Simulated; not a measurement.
Start from CaO in the rock salt structure (space group Fm-3m, No. 225).

```xyz
2
Lattice="0.0000 2.4154 2.4154 2.4154 0.0000 2.4154 2.4154 2.4154 0.0000" Properties=species:S:1:pos:R:3 pbc="T T T"
Ca     0.0000     0.0000     0.0000
O      2.4154     2.4154     2.4154
```

Cartesian axes are those of the cell as printed.

The values are results of an electronic-structure code, PBE, PAW, cutoff 420 eV, scalar-relativistic without spin-orbit coupling, not measurements.

Base values:

- Smallest direct gap: 4.03 eV
- Valley order: X along ⟨100⟩ 3.66 eV; Γ 4.61 eV
- Valence-band top at Γ: 0.00, 0.00, 0.00 eV
- Shortest interatomic distance: 2.415 Å

Now apply this change: biaxial strain −0.83 %, plane normal [111], relaxed out of plane (Cartesian); in-plane vectors clamped, the third vector and the atoms free.

Question: How does this affect the out-of-plane strain, smallest direct gap, valley order, valence-band top at Γ and shortest interatomic distance?

Answer: The out-of-plane strain amounts to +0.44 %; the smallest direct gap drops by 0.026 eV, from 4.03 eV to 4.01 eV; the valley order (the lowest conduction-band minima on the path, energy above the VBM, named in the base's zone) changes from X along ⟨100⟩ 3.66 eV; Γ 4.61 eV to X along [010] 3.64 eV; Γ 4.69 eV; the valence-band top at Γ (three highest levels, from the VBM) becomes 0.00, 0.00, -0.04 eV (base: 0.00, 0.00, 0.00 eV); the shortest interatomic distance drops by 0.0098 Å to 2.406 Å.

Stability against distortions was not tested.
